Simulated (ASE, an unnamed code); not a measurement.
One thermal frame of NiAl (CsCl type), cell Al27Ni27, begun in the crystal structure [in the CHGNet run: it stayed crystalline; mean temperature 307 K (target 300 K); density 5.83 g/cm³], 300 K, computed in the unnamed code (plane waves, PAW) at several levels on the same positions and k-sampling (one point, (1/4, 1/4, 1/4)); no spin polarisation or spin-orbit coupling.

The frame comes from MD with CHGNet (ASE). The base level is PBE (cutoff 420 eV), whose static pressure on this k-sampling is 1.3 GPa. On the run's last frame a denser k-mesh moved the forces by 0.027 eV/Å rms, the static pressure by -0.19 GPa and the free energy by 4 meV/atom, which is about how far such values are converged. CHGNet's forces on these frames are only 0.70 times the DFT ones, so the atoms are displaced more than DFT's own dynamics would at this temperature. That check is the base level's. Differences between levels on one k-sampling err less than the absolute values. Cutoffs of the other levels: 500 eV for r2SCAN, the files' default (420 eV for most) otherwise. Volume per atom 12.20 Å³.

```csv
level,static pressure less the base's (GPa),rms force change from the base (eV/Å),cost
PBE,0,0,(base)
r2SCAN,…,0.02,around 110 core-seconds (rough)
```

Question: Fill in the missing entries.

Answer: 
- r2SCAN, static pressure less the base's (GPa): -5.1

The unnamed code is a program for electronic structure.
